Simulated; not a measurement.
Start of a relaxation of AlN/Al0.625Ga0.375N wurtzite (0001) superlattice on AlN (the alloy is one fixed pattern in a 16-atom cell, repeated, and so ordered):

```xyz
96
Lattice="6.2604 0.0000 0.0000 -3.1302 5.4217 0.0000 0.0000 0.0000 30.4724" Properties=species:S:1:pos:R:3 pbc="T T T"
Al     0.0000     1.8072     0.0000
Al    -1.5651     4.5180     0.0000
Al     3.1302     1.8072     0.0000
Al     1.5651     4.5180     0.0000
N      0.0000     1.8072     1.8869
N     -1.5651     4.5180     1.8869
N      3.1302     1.8072     1.8869
N      1.5651     4.5180     1.8869
Al     1.5651     0.9036     2.5092
Al     0.0000     3.6144     2.5092
Al     4.6953     0.9036     2.5092
Al     3.1302     3.6144     2.5092
N      1.5651     0.9036     4.3962
N      0.0000     3.6144     4.3962
N      4.6953     0.9036     4.3962
N      3.1302     3.6144     4.3962
Al     0.0000     1.8072     5.0185
Al    -1.5651     4.5180     5.0185
Al     3.1302     1.8072     5.0185
Al     1.5651     4.5180     5.0185
N      0.0000     1.8072     6.9054
N     -1.5651     4.5180     6.9054
N      3.1302     1.8072     6.9054
N      1.5651     4.5180     6.9054
Al     1.5651     0.9036     7.5277
Al     0.0000     3.6144     7.5277
Al     4.6953     0.9036     7.5277
Al     3.1302     3.6144     7.5277
N      1.5651     0.9036     9.4146
N      0.0000     3.6144     9.4146
N      4.6953     0.9036     9.4146
N      3.1302     3.6144     9.4146
Al     0.0000     1.8072    10.0369
Al    -1.5651     4.5180    10.0369
Al     3.1302     1.8072    10.0369
Al     1.5651     4.5180    10.0369
N      0.0000     1.8072    11.9238
N     -1.5651     4.5180    11.9238
N      3.1302     1.8072    11.9238
N      1.5651     4.5180    11.9238
Al     1.5651     0.9036    12.5461
Al     0.0000     3.6144    12.5461
Al     4.6953     0.9036    12.5461
Al     3.1302     3.6144    12.5461
N      1.5651     0.9036    14.4331
N      0.0000     3.6144    14.4331
N      4.6953     0.9036    14.4331
N      3.1302     3.6144    14.4331
Al     0.0000     1.8072    15.0554
Ga    -1.5651     4.5180    15.0554
Al     3.1302     1.8072    15.0554
Ga     1.5651     4.5180    15.0554
N      0.0000     1.8072    16.9876
N     -1.5651     4.5180    16.9876
N      3.1302     1.8072    16.9876
N      1.5651     4.5180    16.9876
Al     1.5651     0.9036    17.6249
Al     0.0000     3.6144    17.6249
Ga     4.6953     0.9036    17.6249
Al     3.1302     3.6144    17.6249
N      1.5651     0.9036    19.5571
N      0.0000     3.6144    19.5571
N      4.6953     0.9036    19.5571
N      3.1302     3.6144    19.5571
Al     0.0000     1.8072    20.1944
Ga    -1.5651     4.5180    20.1944
Al     3.1302     1.8072    20.1944
Ga     1.5651     4.5180    20.1944
N      0.0000     1.8072    22.1266
N     -1.5651     4.5180    22.1266
N      3.1302     1.8072    22.1266
N      1.5651     4.5180    22.1266
Al     1.5651     0.9036    22.7639
Al     0.0000     3.6144    22.7639
Ga     4.6953     0.9036    22.7639
Al     3.1302     3.6144    22.7639
N      1.5651     0.9036    24.6962
N      0.0000     3.6144    24.6962
N      4.6953     0.9036    24.6962
N      3.1302     3.6144    24.6962
Al     0.0000     1.8072    25.3334
Ga    -1.5651     4.5180    25.3334
Al     3.1302     1.8072    25.3334
Ga     1.5651     4.5180    25.3334
N      0.0000     1.8072    27.2657
N     -1.5651     4.5180    27.2657
N      3.1302     1.8072    27.2657
N      1.5651     4.5180    27.2657
Al     1.5651     0.9036    27.9029
Al     0.0000     3.6144    27.9029
Ga     4.6953     0.9036    27.9029
Al     3.1302     3.6144    27.9029
N      1.5651     0.9036    29.8352
N      0.0000     3.6144    29.8352
N      4.6953     0.9036    29.8352
N      3.1302     3.6144    29.8352
```

These are PBE (plane waves to 420 eV, PAW) values and carry that method's errors. Spin–orbit coupling is left out. Its k-point mesh 5×5×1, Fermi–Dirac width 0.01 eV.

Held fixed: cell quantities a, b, angles; free forces relaxed under 0.025 eV/Å.

### Question
What does it relax into, and how much energy is released?

### Answer
The energy falls by 0.859 eV, and the end has space group Cm, which the start had and the run cannot lower.

```xyz
96
Lattice="6.2604 0.0000 0.0000 -3.1302 5.4217 0.0000 0.0000 0.0000 30.4741" Properties=species:S:1:pos:R:3 pbc="T T T"
Al     0.0058     1.8082    -0.0285
Al    -1.5651     4.5170    -0.0445
Al     3.1244     1.8082    -0.0285
Al     1.5651     4.5099    -0.0348
N      0.0030     1.8073     1.8794
N     -1.5651     4.5180     1.8695
N      3.1272     1.8073     1.8794
N      1.5651     4.5144     1.8755
Al     1.5651     0.9016     2.4810
Al    -0.0006     3.6145     2.4784
Al     4.6953     0.9022     2.4744
Al     3.1308     3.6145     2.4784
N      1.5651     0.9026     4.3897
N     -0.0007     3.6150     4.3878
N      4.6953     0.9034     4.3856
N      3.1309     3.6150     4.3878
Al    -0.0005     1.8074     4.9890
Al    -1.5651     4.5178     4.9919
Al     3.1307     1.8074     4.9890
Al     1.5651     4.5183     4.9891
N     -0.0002     1.8084     6.8989
N     -1.5651     4.5184     6.9009
N      3.1304     1.8084     6.8989
N      1.5651     4.5186     6.8990
Al     1.5651     0.9047     7.5004
Al     0.0003     3.6154     7.5025
Al     4.6953     0.9043     7.5004
Al     3.1299     3.6154     7.5025
N      1.5651     0.9054     9.4093
N      0.0004     3.6164     9.4130
N      4.6953     0.9049     9.4092
N      3.1298     3.6164     9.4130
Al    -0.0002     1.8076    10.0117
Al    -1.5651     4.5212    10.0137
Al     3.1304     1.8076    10.0117
Al     1.5651     4.5214    10.0156
N     -0.0005     1.8072    11.9201
N     -1.5651     4.5229    11.9243
N      3.1307     1.8072    11.9201
N      1.5651     4.5234    11.9276
Al     1.5651     0.9083    12.5267
Al    -0.0010     3.6146    12.5186
Al     4.6953     0.9094    12.5312
Al     3.1312     3.6146    12.5186
N      1.5651     0.9429    14.4405
N     -0.0022     3.5780    14.4234
N      4.6953     0.9448    14.4491
N      3.1324     3.5780    14.4234
Al     0.0028     1.8079    15.0694
Ga    -1.5651     4.5213    15.0892
Al     3.1274     1.8079    15.0694
Ga     1.5651     4.5180    15.0820
N      0.0347     1.8277    16.9858
N     -1.5651     4.5217    17.0737
N      3.0955     1.8277    16.9858
N      1.5651     4.4832    17.0558
Al     1.5651     0.9144    17.6356
Al    -0.0022     3.6067    17.6402
Ga     4.6953     0.9167    17.6494
Al     3.1324     3.6067    17.6402
N      1.5651     0.9449    19.5580
N     -0.0024     3.5713    19.5484
N      4.6953     0.9447    19.6295
N      3.1326     3.5713    19.5484
Al     0.0097     1.8079    20.2100
Ga    -1.5651     4.5202    20.2103
Al     3.1205     1.8079    20.2100
Ga     1.5651     4.5087    20.2144
N      0.0381     1.8260    22.1241
N     -1.5651     4.5203    22.2008
N      3.0921     1.8260    22.1241
N      1.5651     4.4789    22.1899
Al     1.5651     0.9105    22.7740
Al    -0.0030     3.6054    22.7737
Ga     4.6953     0.9141    22.7806
Al     3.1332     3.6054    22.7737
N      1.5651     0.9417    24.6960
N     -0.0035     3.5693    24.6810
N      4.6953     0.9427    24.7635
N      3.1337     3.5693    24.6810
Al     0.0094     1.8072    25.3452
Ga    -1.5651     4.5163    25.3462
Al     3.1208     1.8072    25.3452
Ga     1.5651     4.5050    25.3453
N      0.0385     1.8274    27.2607
N     -1.5651     4.5162    27.3352
N      3.0917     1.8274    27.2607
N      1.5651     4.4738    27.3183
Al     1.5651     0.9071    27.9060
Al    -0.0015     3.6064    27.9154
Ga     4.6953     0.9090    27.9065
Al     3.1317     3.6064    27.9154
N      1.5651     0.9053    29.8231
N     -0.0002     3.6093    29.8289
N      4.6953     0.9047    29.8811
N      3.1304     3.6093    29.8289
```
